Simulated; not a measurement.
Base system: CuI in the zinc blende structure (space group F-43m, No. 216; a = 6.078 Å). Axes: x, y, z lie along the cube axes.

(Cell as relaxed with PBE.)

Levels (PAW, earlier PAW set): PBE (420 eV, scalar-relativistic without spin-orbit coupling); PBEsol (420 eV, no spin-orbit coupling).

Each level relaxes its own structure.

```csv
base,PBE,PBEsol
volume per atom,28.06 Å³,26.19 Å³
lattice parameter a,6.078 Å,5.939 Å
band gap,1.10 eV,1.17 eV
```

The change: strain tensor (xx, yy, zz, yz, xz, xy) = (−0.02, −0.36, −0.48, +0.14, +1.29, −0.49) %; the atoms relax in the strained cell.

| quantity | PBE | PBEsol |
|---|---|---|
| pressure (mean of the normal stresses, compression positive) | 0.34 GPa | 0.42 GPa |
| band gap | 1.10 eV | 1.17 eV |
| valence-band top at Γ (three highest levels, from the VBM) | 0.00, -0.02, -0.04 eV | 0.00, -0.02, -0.05 eV |

PBE's pressure lies 0.08 GPa below PBEsol's; PBE's band gap lies 0.07 eV below PBEsol's. Neither level is exact; PBEsol is the comparison here, not a measurement.

With I present, leaving out spin-orbit coupling can change the band edges. No phonon test of stability was made. The final runs are not spin-polarised.
